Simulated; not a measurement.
A 97-atom cell of Al on the Si site + Li interstitial in alpha cristobalite, charge 0, off equilibrium (a step of a relaxation). Computed with PBE, PAW (plane waves to 420 eV). 2×2×2 shifted k-points, no spin polarisation. The relaxation began from host sites, with small random moves. Other starts of this defect can end lower.

```
97
Lattice="10.166 0.000 0.000 0.000 10.166 0.000 0.000 0.000 14.198" Properties=species:S:1:pos:R:3 pbc="T T T"
Al     0.979     4.082     1.784
Si     1.454     1.514    -0.062
Si     3.543     3.566     3.560
Si     4.047     1.033     5.331
O      0.468     1.237     5.863
O      1.192     0.520     1.205
O      1.041     3.010     0.373
O      2.028     3.738     3.112
O      3.013     1.299     6.563
O      3.813     2.044     4.089
O      3.914     4.589     4.785
O      4.543     3.824     2.272
Si     1.073     4.034     8.883
Si     1.490     1.482     7.100
Si     3.615     3.617    10.658
Si     4.044     1.078    12.434
O      0.488     1.126    12.860
O      1.203     0.460     8.336
O      1.315     3.000     7.658
O      2.091     3.778    10.120
O      3.006     1.361    13.651
O      3.808     2.095    11.193
O      3.876     4.636    11.895
O      4.632     3.885     9.421
Si     1.065     9.155     1.731
Si     1.480     6.647    -0.015
Si     3.604     8.671     3.535
Si     4.052     6.119     5.300
O      0.488     6.300     5.861
O      1.149     5.704     1.220
O      1.318     8.211     0.438
O      2.098     8.874     2.958
O      3.033     6.403     6.542
O      3.782     7.144     4.064
O      3.867     9.675     4.787
O      4.643     8.946     2.309
Si     1.036     9.106     8.887
Si     1.514     6.569     7.091
Si     3.589     8.696    10.652
Si     4.037     6.165    12.428
O      0.483     6.369    12.902
O      1.252     5.549     8.331
O      1.316     8.085     7.654
O      2.057     8.867    10.133
O      3.015     6.477    13.640
O      3.798     7.172    11.172
O      3.882     9.720    11.885
O      4.581     8.963     9.393
Si     6.080     4.042     1.833
Si     6.603     1.499     0.017
Si     8.577     3.584     3.571
Si     9.107     1.046     5.344
O      5.565     1.212     5.892
O      6.364     0.464     1.230
O      6.538     3.034     0.600
O      7.013     3.772     3.127
O      8.110     1.296     6.603
O      8.764     2.066     4.125
O      8.930     4.608     4.785
O      9.439     3.797     2.217
Si     6.152     4.060     8.876
Si     6.583     1.494     7.123
Si     8.685     3.582    10.661
Si     9.121     1.000    12.374
O      5.579     1.264    12.986
O      6.306     0.484     8.364
O      6.421     3.021     7.657
O      7.171     3.806    10.123
O      8.169     1.419    13.671
O      8.823     2.038    11.162
O      8.957     4.547    11.959
O      9.719     3.876     9.451
Si     6.166     9.105     1.783
Si     6.580     6.560     0.015
Si     8.713     8.675     3.549
Si     9.134     6.130     5.317
O      5.575     6.321     5.841
O      6.299     5.544     1.253
O      6.440     8.090     0.542
O      7.185     8.844     3.013
O      8.116     6.420     6.553
O      8.879     7.150     4.079
O      8.959     9.689     4.795
O      9.718     8.958     2.306
Si     6.106     9.118     8.860
Si     6.587     6.592     7.077
Si     8.626     8.627    10.643
Si     9.127     6.119    12.425
O      5.572     6.317    12.964
O      6.330     5.577     8.325
O      6.388     8.114     7.617
O      7.112     8.819    10.102
O      8.109     6.326    13.688
O      8.789     7.098    11.175
O      8.847     9.645    11.902
O      9.677     8.915     9.437
Li    -1.197     3.192     0.470
```

Question: Which atoms (counted from 1) feel the largest forces, and how much energy is released by the end of this relaxation?

Answer: 
```csv
atom,Fx,Fy,Fz,size (eV/Å)
Al1,0.30,-0.01,0.14,0.33
O8,-0.20,-0.08,-0.18,0.28
O17,0.21,-0.12,0.10,0.26
Si88,-0.11,-0.18,0.13,0.25
Li97,0.04,-0.18,-0.15,0.24
O55,0.16,-0.15,0.02,0.22
O56,0.00,0.01,0.20,0.20
Si2,-0.19,0.05,-0.01,0.19
O6,0.09,0.15,-0.01,0.18
O7,-0.17,-0.02,0.04,0.17
Si51,-0.15,0.06,0.01,0.16
Si74,0.12,-0.04,-0.09,0.15
O69,-0.07,0.11,0.06,0.14
O12,-0.12,-0.05,-0.06,0.14
Si3,0.12,0.05,0.04,0.14
O95,-0.12,0.00,0.01,0.12
O60,0.10,0.03,-0.07,0.12
O41,0.10,0.05,0.05,0.12
Si50,-0.04,0.11,0.02,0.12
O71,0.03,0.11,-0.02,0.11
Si49,-0.10,-0.03,0.02,0.11
O59,0.07,0.00,-0.09,0.11
O89,-0.10,0.01,0.04,0.11
Si16,-0.01,-0.06,-0.09,0.10
O58,0.08,-0.05,0.03,0.10
O65,-0.10,0.01,0.02,0.10
Si63,-0.02,0.07,0.05,0.09
O93,0.04,0.01,-0.09,0.09
Si40,0.09,0.01,-0.04,0.09
O94,-0.08,0.02,-0.03,0.09
O45,-0.02,-0.08,0.02,0.09
Si87,0.07,0.01,-0.05,0.08
Si26,-0.08,0.03,-0.02,0.08
O79,-0.01,0.07,0.04,0.08
O21,0.06,0.05,0.01,0.08
O22,0.04,-0.05,0.04,0.08
O47,0.03,0.06,0.03,0.08
O72,0.06,0.01,-0.04,0.08
O78,-0.04,0.06,0.02,0.08
Si25,-0.05,-0.04,0.04,0.07
O70,-0.01,-0.06,-0.03,0.07
Si64,0.03,0.05,-0.04,0.07
Si13,-0.07,-0.01,0.01,0.07
O96,0.05,0.01,0.04,0.07
O11,0.03,0.01,-0.06,0.06
Si28,0.02,0.02,0.05,0.06
O54,0.05,-0.01,-0.03,0.06
Si73,0.01,-0.05,-0.01,0.06
Si86,-0.01,-0.03,0.05,0.06
Si38,-0.02,0.03,0.04,0.05
Si15,-0.01,0.04,-0.03,0.05
O23,-0.05,0.00,0.02,0.05
O42,0.01,0.03,-0.04,0.05
Si52,-0.03,0.01,-0.04,0.05
O34,-0.05,-0.01,-0.01,0.05
O10,0.03,0.03,0.02,0.05
O32,0.04,-0.01,-0.02,0.05
O31,0.01,-0.02,-0.04,0.05
Si27,-0.03,0.01,-0.03,0.05
Si76,-0.04,0.01,0.02,0.05
O48,-0.05,-0.01,0.00,0.05
Si39,-0.02,-0.02,-0.04,0.05
O5,0.01,0.03,-0.03,0.05
O18,-0.02,0.02,-0.04,0.05
O33,0.01,-0.01,-0.04,0.04
O57,-0.01,-0.04,0.01,0.04
O30,0.04,0.01,0.01,0.04
O68,-0.02,0.02,-0.03,0.04
O46,0.02,0.02,0.04,0.04
O20,0.03,-0.02,0.02,0.04
O82,0.04,-0.01,-0.01,0.04
O92,0.00,-0.04,-0.02,0.04
Si85,0.04,0.01,0.01,0.04
O80,-0.01,0.03,0.01,0.04
O66,0.02,0.02,0.02,0.04
Si14,0.02,-0.01,0.03,0.04
Si4,-0.03,0.01,-0.01,0.04
O77,-0.03,0.00,0.00,0.03
O53,-0.03,-0.02,0.01,0.03
O43,0.01,-0.02,0.03,0.03
O90,0.00,0.00,-0.03,0.03
O9,0.00,-0.03,-0.01,0.03
O84,0.02,-0.01,0.02,0.03
Si61,0.02,-0.01,0.01,0.03
O19,0.02,-0.02,0.01,0.03
Si62,-0.01,0.00,-0.03,0.03
O36,-0.01,0.01,0.02,0.03
O24,-0.01,0.02,0.00,0.02
O83,0.00,-0.01,-0.02,0.02
O35,0.01,0.01,0.02,0.02
Si75,-0.02,-0.01,0.00,0.02
O29,0.00,-0.02,0.01,0.02
O81,0.00,0.01,-0.02,0.02
O44,-0.02,0.00,0.01,0.02
Si37,0.00,-0.02,0.00,0.02
O91,-0.01,0.01,-0.01,0.02
O67,0.00,0.01,0.00,0.01
```
Relaxation lowers the energy by 0.15 eV.
